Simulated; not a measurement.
Base system: AlN in the zinc blende structure (space group F-43m, No. 216; a = 4.4032 Å).

The other end (x = 1) is GaN in the zinc blende structure (space group F-43m, No. 216): 11.76 Å³/atom, gap 1.54 eV; this end may not be an ambient phase.

The values are results of plane-wave PAW DFT at the PBE level (unnamed code 420 eV), scalar-relativistic without spin-orbit coupling, not measurements.

Ga replaces a fraction x of Al; each row is one arrangement (x, atoms in the cell, starting space group or random), fully relaxed.

One change was made to it. Results:

```json
[
 {"quantity": "volume per atom", "base": "10.67 Å³", "after": "11.48 Å³"},
 {"quantity": "band gap", "base": "3.31 eV", "after": "2.05 eV"},
 {"quantity": "mean first-shell distances", "base": "–", "after": "Al–N 1.912 Å (end compound 1.907 Å), Ga–N 1.968 Å (end compound 1.970 Å)"}
]
```

Question: Which of these changes matches the shifts?
A. x(Ga) = 0.333, 6 atoms, Imm2
B. x(Ga) = 0.75, 8 atoms, Cm
C. x(Ga) = 0.75, 8 atoms, R3m
D. x(Ga) = 0.667, 6 atoms, I-4m2
E. x(Ga) = 0.25, 8 atoms, Amm2

Answer: B, x(Ga) = 0.75, 8 atoms, Cm. For comparison, the mean first-shell distances in the other runs: x(Ga) = 0.75, 8 atoms, R3m gives Al–N 1.926 Å (end compound 1.907 Å), Ga–N 1.964 Å (end compound 1.970 Å); x(Ga) = 0.25, 8 atoms, Amm2 gives Al–N 1.910 Å (end compound 1.907 Å), Ga–N 1.960 Å (end compound 1.970 Å); x(Ga) = 0.667, 6 atoms, I-4m2 gives Al–N 1.911 Å (end compound 1.907 Å), Ga–N 1.967 Å (end compound 1.970 Å); x(Ga) = 0.333, 6 atoms, Imm2 gives Al–N 1.906 Å (end compound 1.907 Å), Ga–N 1.971 Å (end compound 1.970 Å).

Each cell is one ordered arrangement of few atoms, which overstates ordering effects compared with a random alloy. Whether these cells are dynamically stable was not tested. This is not the structure that AlN has at room temperature and ambient pressure. This is not the structure that GaN has at room temperature and ambient pressure.
